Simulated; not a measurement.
Effect of uniaxial strain ε_xx = +1.34 % on BeSe

The reference is BeSe in the zinc blende structure (space group F-43m, No. 216; a = 5.1289 Å). Axes: x, y, z lie along the cube axes.

Now apply this change: the cell is stretched by 1.34 % along x with no lateral relaxation; the atoms relax in the strained cell.

The values are results of PBEsol (PAW; 420 eV plane waves; no spin-orbit coupling), not measurements. k-mesh 11×11×11 (Γ-centred); smearing 0.05 eV (Fermi–Dirac).

```json
[
 {"quantity": "volume per atom", "base": "16.86 Å³", "changed": "17.09 Å³", "shift": "+0.23 Å³"},
 {"quantity": "shortest interatomic distance", "base": "222.1 pm", "changed": "223.1 pm", "shift": "+1.0 pm"},
 {"quantity": "energy relative to the base (free energy F)", "base": "0 meV/atom", "changed": "+1.2 meV/atom", "shift": "+1.2 meV/atom"},
 {"quantity": "pressure (mean of the normal stresses, compression positive)", "base": "0.00 GPa", "changed": "-1.04 GPa", "shift": "-1.033 GPa"},
 {"quantity": "band gap", "base": "2.47 eV", "changed": "2.44 eV", "shift": "-0.03 eV"},
 {"quantity": "gap character", "base": "–", "changed": "indirect, Γ → X", "shift": "–"},
 {"quantity": "smallest direct gap", "base": "4.28 eV", "changed": "4.16 eV", "shift": "-0.12 eV"},
 {"quantity": "electron mass", "base": "0.84 mₑ along k, 0.26 mₑ across (at X)", "changed": "0.84 mₑ along k, 0.27 mₑ across (at X)", "shift": "–"},
 {"quantity": "valence-band top at Γ (three highest levels, from the VBM)", "base": "0.00, 0.00, 0.00 eV", "changed": "0.00, 0.00, -0.07 eV", "shift": "–"},
 {"quantity": "valley order (the lowest conduction-band minima on the path, energy above the VBM, named in the base's zone)", "base": "X along ⟨100⟩ 2.47 eV", "changed": "X along [001] 2.44 eV; X along [100] 2.53 eV", "shift": "–"},
 {"quantity": "stress (xx, yy, zz, yz, xz, xy; compression positive)", "base": "–", "changed": "(-1.74, -0.69, -0.69, 0.00, 0.00, 0.00) GPa", "shift": "–"}
]
```

Final structure:

```xyz
2
Lattice="0.0000 2.5645 2.5645 2.5988 0.0000 2.5645 2.5988 2.5645 0.0000" Properties=species:S:1:pos:R:3 pbc="T T T"
Se     3.8982     3.8467     3.8467
Be     0.0000     0.0000     0.0000
```

Masses are band curvatures over ±0.01 Å⁻¹ around the edge. Along k means along the line from Γ to the band edge. No phonon test of stability was made. Labels are those of the standard path for the cell's own space group.
